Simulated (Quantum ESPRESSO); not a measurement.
```
C
1.0
    2.45625     0.00000     0.00000
   -1.22812     2.12717     0.00000
    0.00000     0.00000    29.49188
C
12
Direct
  0.66667   0.33333   0.99837
  0.33333   0.66667   0.49837
  0.66667   0.33333   0.49837
  0.33333   0.66667   0.99837
  0.66667   0.33333   0.73279
  0.33333   0.66667   0.23279
  0.66667   0.33333   0.23279
  0.33333   0.66667   0.73279
  0.00000   0.00000   0.61584
  0.00000   0.00000   0.11584
  0.66667   0.33333   0.61584
  0.33333   0.66667   0.11584
```

Computed with PBE, GBRV 1.5 ultrasoft (PBE) pseudopotentials (plane waves; Quantum ESPRESSO).

The set-up and first iterations of a Quantum ESPRESSO log for C (P6_3mc, 12 atoms in the cell):

```
     Message from routine iosys:
     BEWARE:  force calculation with tetrahedra (not recommanded)
     Message from routine iosys:
     BEWARE: stress calculation with tetrahedra (not recommanded)
     [opt_tetra]  Optimized tetrahedron method is used.
     G-vector sticks info
     --------------------
     sticks:   dense  smooth     PW     G-vecs:    dense   smooth      PW
     Sum         301     241     85                49823    35673    6717

     bravais-lattice index     =            4
     lattice parameter (alat)  =       4.6416  a.u.
     unit-cell volume          =    1039.8599 (a.u.)^3
     number of atoms/cell      =           12
     number of atomic types    =            1
     number of electrons       =        48.00
     number of Kohn-Sham states=           29
     kinetic-energy cutoff     =      40.0000  Ry
     charge density cutoff     =     200.0000  Ry
     scf convergence threshold =      1.0E-09
   [... lines left out ...]
         4        C      tau(   4) = (  0.3333333  0.6666667  0.9983700  )
         5        C      tau(   5) = (  0.6666667  0.3333333  0.7327900  )
         6        C      tau(   6) = (  0.3333333  0.6666667  0.2327900  )
         7        C      tau(   7) = (  0.6666667  0.3333333  0.2327900  )
         8        C      tau(   8) = (  0.3333333  0.6666667  0.7327900  )
         9        C      tau(   9) = (  0.0000000  0.0000000  0.6158400  )
        10        C      tau(  10) = (  0.0000000  0.0000000  0.1158400  )
        11        C      tau(  11) = (  0.6666667  0.3333333  0.6158400  )
        12        C      tau(  12) = (  0.3333333  0.6666667  0.1158400  )

     number of k points=    19 (tetrahedron method)
                       cart. coord. in units 2pi/alat
        k(    1) = (   0.0000000   0.0000000   0.0000000), wk =   0.0138889
        k(    2) = (   0.0000000   0.0962250   0.0000000), wk =   0.0833333
        k(    3) = (   0.0000000   0.1924501   0.0000000), wk =   0.0833333
   [... 16 lines left out ...]

     Dense  grid:    49823 G-vectors     FFT dimensions: (  24,  24, 256)

     Smooth grid:    35673 G-vectors     FFT dimensions: (  20,  20, 240)

     Initial potential from superposition of free atoms

     starting charge      47.9995, renormalised to      48.0000

     negative rho (up, down):  3.789E-07 0.000E+00
     Self-consistent Calculation

     iteration #  1     ecut=    40.00 Ry     beta= 0.40

---- Real-time Memory Report at c_bands before calling an iterative solver
           108 MiB given to the printing process from OS
            80 MiB allocation reported by mallinfo(arena+hblkhd)
------------------

     negative rho (up, down):  5.482E-08 0.000E+00

     total energy              =    -137.92728081 Ry
     estimated scf accuracy    <       1.14535024 Ry

     iteration #  2     ecut=    40.00 Ry     beta= 0.40

---- Real-time Memory Report at c_bands before calling an iterative solver
           154 MiB given to the printing process from OS
           123 MiB allocation reported by mallinfo(arena+hblkhd)
------------------

     negative rho (up, down):  9.114E-07 0.000E+00

     total energy              =    -137.83213298 Ry
     estimated scf accuracy    <       0.25409458 Ry

     iteration #  3     ecut=    40.00 Ry     beta= 0.40

---- Real-time Memory Report at c_bands before calling an iterative solver
           154 MiB given to the printing process from OS
           124 MiB allocation reported by mallinfo(arena+hblkhd)
------------------

     negative rho (up, down):  1.101E-08 0.000E+00

     total energy              =    -137.87592126 Ry
     estimated scf accuracy    <       0.02395160 Ry
```

Q: Will this run converge, and how will it end?

A: The run ended unconverged after 100 iterations. It gives no final result for the task that was set. Warnings to mind: c_bands:  2 eigenvalues not converged. The log goes on:

```
   [... 95 blocks of this kind left out ...]

     iteration # 99     ecut=    40.00 Ry     beta= 0.40

---- Real-time Memory Report at c_bands before calling an iterative solver
   [... lines left out ...]
           132 MiB allocation reported by mallinfo(arena+hblkhd)
------------------

     negative rho (up, down):  8.830E-06 0.000E+00

     total energy              =    -137.87669151 Ry
     estimated scf accuracy    <       0.00000323 Ry

     iteration #100     ecut=    40.00 Ry     beta= 0.40

---- Real-time Memory Report at c_bands before calling an iterative solver
           162 MiB given to the printing process from OS
           132 MiB allocation reported by mallinfo(arena+hblkhd)
------------------

     negative rho (up, down):  8.831E-06 0.000E+00

     total energy              =    -137.87669150 Ry
     estimated scf accuracy    <       0.00000323 Ry
     End of self-consistent calculation

     convergence NOT achieved after 100 iterations: stopping

   JOB DONE.
```

The starting cell comes from a database of computed structures (which also holds hypothetical and non-ambient phases and stackings), without a prior relaxation at this level.

The run was DFT, PBE, plane waves, GBRV 1.5 ultrasoft (PBE) pseudopotentials. Main settings of its input:

| key | value |
|---|---|
| ecutwfc | 40 Ry |
| ecutrho | 200 Ry |
| occupations | tetrahedra_opt |
| potentials | {C: c_pbe_v1.2.uspp.F.UPF} |
| K_POINTS | automatic 12 12 1 0 0 0 |
| conv_thr | 1e-09 Ry |
| mixing_beta | 0.4 |
